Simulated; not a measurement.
Defect migration in fcc Cu: Zn-vacancy pair (Zn on one host Cu site, one Cu site vacant), neutral cell. The step: the Zn atom itself jumps into the vacancy (Zn-vacancy distance between ideal sites 2.57 Å throughout); the atom moves 2.46 Å along (0.00, 0.48, 0.48) of the unit cell; the moving atom starts with neighbours 4 Cu at 2.55, 2 Cu at 2.58, 4 Cu at 2.60, Cu at 2.63 Å and ends with 4 Cu at 2.55, 2 Cu at 2.58, 4 Cu at 2.60, Cu at 2.63 Å. A PBE band (plane-wave PAW, a 2×2×2 k-point mesh shifted by half a step, 32 host sites, 17 SCF runs with any check of the saddle's order, static, no finite-size correction) gives a forward barrier of 0.47 eV. The saddle point's order was not checked, and it lies on a symmetry element of the cell, where a band can be held. Forms of the defect that were not tried may lie lower.

Single points at the band's start and saddle point can refine it. Rough cost of one point, in units of the band's mean SCF on the same machine:

```tsv
Level	Cost of one point
PBE, a 4×4×4 k-point mesh shifted by half a step	about 8
r2SCAN at 500 eV, a 2×2×2 k-point mesh shifted by half a step	about 3
```

Task: Which of these move the barrier by more than 0.1 eV, and how far does each move it?

Result: Not one does. PBE, a 4×4×4 k-point mesh shifted by half a step: +0.08 eV; r2SCAN at 500 eV, a 2×2×2 k-point mesh shifted by half a step: 0.00 eV. Each functional is compared with PBE at the same k-points.

The program is a quantum-chemistry and plane-wave code.
